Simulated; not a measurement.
The reference is Cs$_{2}$AgBiBr$_{6}$ (space group Fm-3m, No. 225; a = 11.477 Å). Axes: x, y, z lie along the cube axes.

Computed with DFT with PBE, PAW potentials and a 420 eV plane-wave cutoff, no SOC, earlier PAW set.

Base values:

- Pressure = 0.01 GPa
- Hole mass = 0.21 mₑ along k, 0.82 mₑ across (at X)

It is then changed as follows: uniaxial strain ε_yy = +4.87 %, all other strain components held at zero, atoms relaxed at fixed cell.

Problem. Estimate the effect on the pressure.

Solution. The pressure (mean of the normal stresses, compression positive) drops by 0.72 GPa (0.01 GPa → -0.71 GPa).

Problem. What happens to the hole mass?

Solution. The hole mass goes from 0.21 mₑ along k, 0.82 mₑ across (at X) to 0.22 mₑ along x, 2.4 mₑ along y, 0.41 mₑ along z (at X).

Problem. What does the calculation give for the largest internal atomic displacement after the change?

Solution. The largest internal atomic displacement amounts to 0.117 Å.

Problem. Estimate the effect on the energy relative to the base.

Solution. The energy rises by 6.4 meV/atom.

Spin-orbit coupling, missing from the scalar runs, can matter with Bi. The levels and masses belong to the bands next to the band gap. Effective masses come from finite differences of ±0.01 Å⁻¹. Along k means along the line from Γ to the band edge. Stability against distortions was not tested.
